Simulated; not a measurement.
We consider rock-salt KH, described by G0W0@PBEsol (plane waves, hard PAW, contour deformation).

The same calculation (at the measured cell, 23.149 Å³/atom) with different numerical settings; throughout: k mesh 4×4×4:

| run | response cutoff (eV) | empty bands | quasiparticle gap on the mesh (eV) | quasiparticle gap at Γ (eV) | rough time |
|---|---|---|---|---|---|
| 1 | 150 | 355 | 5.674 | 12.545 | 80 core-s |
| 2 | 200 | 546 | 5.696 | 12.524 | 4 core-min |
| 3 | 250 | 763 | 5.705 | 12.514 | 9 core-min |
| 4 | 300 | 1004 | ? | ? | 20 core-min |

Fill in the missing entries.


- 4, quasiparticle gap on the mesh (eV): 5.710
- 4, quasiparticle gap at Γ (eV): 12.507

In the column quasiparticle gap at Γ (eV) the first row differs from the last by +0.038 and the next to last by +0.007.

The last row is no converged limit: other settings stay fixed.

The program is a code for electronic structure.
